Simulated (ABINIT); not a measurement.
**ABINIT on ScCd (P4mm, 2 atoms in the cell)**

The first run did not converge. Several remedies were tried. Method: DFT, PBEsol, plane waves, PAW (JTH v2.0 PBE PAW, files made for PBE).

Input:

```
# ScCd, JTH v2.0 PBE PAW
pp_dirpath "./"
pseudos "Sc.GGA_PBE-JTH.xml, Cd.GGA_PBE-JTH.xml"
acell 6.6969834055 6.6969834055 6.6969834055
rprim
         1.0000000000    0.0000000000    0.0000000000
         0.0000000000    1.0000000000    0.0000000000
         0.0000000000    0.0000000000    1.0000000000
natom 2
ntypat 2
znucl 21 48
typat 1 2
xred
         0.5000000000    0.5000000000    0.5141090000
         0.0000000000    0.0000000000    0.0000000000
ecut 816 eV
pawecutdg 1633 eV
pawxcdev 0
ixc -116133
occopt 7
tsmear 0.00367493
nband 17
kptopt 1
ngkpt 3 3 3
nshiftk 1
shiftk 0 0 0
nstep 50
tolvrs 1.0e-10
prtwf 0
prtden 0
enunit 2
```

Log, with long lists cut:

```
--- !BeginCycle
solver: {iscf: 17, nstep: 50, nline: 4, wfoptalg: 10, }
tolerances: {tolvrs: 1.00E-10, }
...

     iter   Etot(hartree)      deltaE(h)  residm     nres2
 ETOT  1  -91.350452106687    -9.135E+01 3.949E+00 2.322E+02
 ETOT  2  -96.420343760994    -5.070E+00 1.231E+00 8.741E+03
 ETOT  3  -97.701034696147    -1.281E+00 1.400E+00 1.365E+04
 ETOT  4  -94.790795697475     2.910E+00 2.838E-01 1.409E+02
 ETOT  5  -94.694111080241     9.668E-02 8.239E-02 5.650E+01
   [... 41 lines left out ...]
 ETOT 47  -94.564916612428     2.421E-03 1.025E-05 2.154E+03
 ETOT 48  -94.562456490613     2.460E-03 1.311E-03 2.464E+01
 ETOT 49  -94.561496798419     9.597E-04 7.566E-06 2.078E+01
 ETOT 50  -94.561303738996     1.931E-04 3.617E-07 1.978E+01

 Cartesian components of stress tensor (hartree/bohr^3)
  sigma(1 1)= -2.36643490E-04  sigma(3 2)=  0.00000000E+00
  sigma(2 2)= -2.36643490E-04  sigma(3 1)=  0.00000000E+00
  sigma(3 3)= -2.35207067E-04  sigma(2 1)=  0.00000000E+00
 scprqt:  WARNING -
  nstep=   50 was not enough SCF cycles to converge;
  density residual=  1.978E+01 exceeds tolvrs=  1.000E-10

 ----iterations are completed or convergence reached----

 reduced coordinates (array xred) for    2 atoms
       0.500000000000      0.500000000000      0.514109000000
       0.000000000000      0.000000000000      0.000000000000
 cartesian forces (eV/Angstrom) at end:
   [... lines left out ...]
 Fermi (or HOMO) energy (hartree) =   0.24473   Average Vxc (hartree)=  -0.37772
   [... lines left out ...]
   0.43958
   0.00000
 prteigrs : prtvol=0 or 1, do not print more k-points.

 Fermi (or HOMO) energy (eV) =   6.65943   Average Vxc (eV)= -10.27837
 Eigenvalues (   eV  ) for nkpt=   6  k points:
  11.96160
 prteigrs : prtvol=0 or 1, do not print more k-points.

--- !EnergyTerms
kinetic             :  1.94155361739890E+01
hartree             :  1.99696560487189E+01
xc                  : -7.04050769194853E+00
Ewald energy        : -7.19342477316230E+01
psp_core            :  3.17937416424230E+00
local_psp           : -6.83300727456350E+01
internal            : -9.58543699026485E+01
'-kT*entropy'       : -9.17031777165013E-04
total_energy        : -9.58552869344257E+01
total_energy_eV     : -2.60835500778310E+03
...

-Cartesian components of stress tensor (GPa)         [Pressure=  6.9482E+00 GPa]
- sigma(1 1)= -6.96229068E+00  sigma(3 2)=  0.00000000E+00
- sigma(2 2)= -6.96229068E+00  sigma(3 1)=  0.00000000E+00
- sigma(3 3)= -6.92002967E+00  sigma(2 1)=  0.00000000E+00

 Calculation completed.
```

**Question.** Which changes of the SCF settings fix it?

**Answer.** Several could match; the one computed here: Convergence came with: occopt: 7 → 3; tsmear: 0.00367493 Ha → 0.00734986 Ha.

```
change                                                       ending  iterations  energy (eV/atom)  net moment (μB/atom)
----------------------------------------------------  -------------  ----------  ----------------  --------------------
diemac: default → 1                                   not converged          50                 –                     –
npulayit: default → 10                                not converged          50                 –                     –
occopt: 7 → 4                                         not converged          50                 –                     –
occopt: 7 → 3; tsmear: 0.00367493 Ha → 0.00734986 Ha      converged          30        -1286.6621                     –
```

The starting cell comes from a database of computed structures (which also holds hypothetical and non-ambient phases and stackings), without a prior relaxation at this level. Its lattice was rescaled by up to half a per cent. One atom was moved a little off its site on purpose.
